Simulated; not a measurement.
Solutes at Σ27 (115) [1-10] symmetric tilt in Si (diamond structure). One solute atom a bicrystal cell (high coverage), four sites within some 4 Å of a boundary against the site farthest from both (5 Å or so); the lowest of the four is given, negative where the solute is drawn in.

Candidates: one Si atom replaced by P; one Si atom replaced by Ga; one Si atom replaced by B; one Si atom replaced by C. Scalar-relativistic, no spin-orbit coupling.

Problem. Order them by segregation energy (lowest first) at the level PBE.

Solution. one Si atom replaced by C (-1.8 eV), one Si atom replaced by B (-1.0 eV), one Si atom replaced by P (-0.85 eV), one Si atom replaced by Ga (-0.15 eV)
